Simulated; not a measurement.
Li on the 1x1 (111) surface of fcc Cu, one in a 2x2 cell, energies for each (22.8 Å²). Energies are against an atom of bcc Li, without zero-point or thermal terms; each row is named by its start.

All values below come from PBE (plane waves to 420 eV, PAW).

Set-up: 17 atoms, 6.2 Å thick at the start under the adsorbate (thin: gaps and levels are the slab's own); mesh 6x6x1; 0.1 eV smearing; dipole correction on; 8 atoms held, the rest relaxed; each run with such symmetry as its start has; no spin, no spin-orbit, no U, no dispersion correction.

A negative adsorption energy means that the adsorbate is more stable on the surface than in its reference. Starts that drift may end in the same place. Heights count from the host atoms within 0.3 Å of the top one.

```json
[
 {"starting site": "top Cu", "E_ads (eV)": "-0.32", "height (Å)": "2.06", "nearest host atom (Å)": "Cu 2.26", "bonded to": "Cu", "Δ work function (eV)": "?", "lateral drift (Å)": "0.0"},
 {"starting site": "hollow Cu-Cu-Cu over Cu at depth 2.1 Å", "E_ads (eV)": "-0.44", "height (Å)": "2.01", "nearest host atom (Å)": "Cu 2.52", "bonded to": "3 Cu", "Δ work function (eV)": "-2.72", "lateral drift (Å)": "0.0"},
 {"starting site": "hollow Cu-Cu-Cu over Cu at depth 4.1 Å", "E_ads (eV)": "-0.44", "height (Å)": "2.00", "nearest host atom (Å)": "Cu 2.52", "bonded to": "3 Cu", "Δ work function (eV)": "-2.72", "lateral drift (Å)": "0.0"},
 {"starting site": "bridge Cu-Cu (span 2.6 Å)", "E_ads (eV)": "-0.44", "height (Å)": "2.00", "nearest host atom (Å)": "Cu 2.50", "bonded to": "3 Cu", "Δ work function (eV)": "-2.72", "lateral drift (Å)": "0.8"}
]
```

Problem. What belongs in the gaps?

Solution. 
- top Cu, Δ work function (eV): -2.74
